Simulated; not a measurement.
Input:

```xyz
2
Lattice="4.7614 0.0000 0.0000 2.3807 4.1235 0.0000 2.3807 -1.3745 3.6965" Properties=species:S:1:pos:R:3 pbc="T T T"
Te     2.3807     1.3745     1.8483
Pb     0.0000     0.0000     0.0000
```

No spin polarisation.

Method: PBE, no spin-orbit coupling. Γ-centred 9×9×9 mesh, Fermi–Dirac width 0.05 eV.

Task: Estimate the smallest direct gap.

Result: 0.82 eV.

Task: Estimate the gap character.

Result: Indirect, L → T.

Task: Estimate the pressure (mean of the normal stresses, compression positive).

Result: -8.9 kbar.

Task: Estimate the space group.

Result: R-3m (No. 166).

Spin-orbit coupling, missing from the scalar runs, can matter with Pb and Te. The cells carry an imposed strain or load. No phonon test of stability was made. The cell was made from PbTe in the rock salt structure (space group Fm-3m, No. 225) by this change: biaxial strain +2.50 %, plane normal [111], relaxed out of plane.
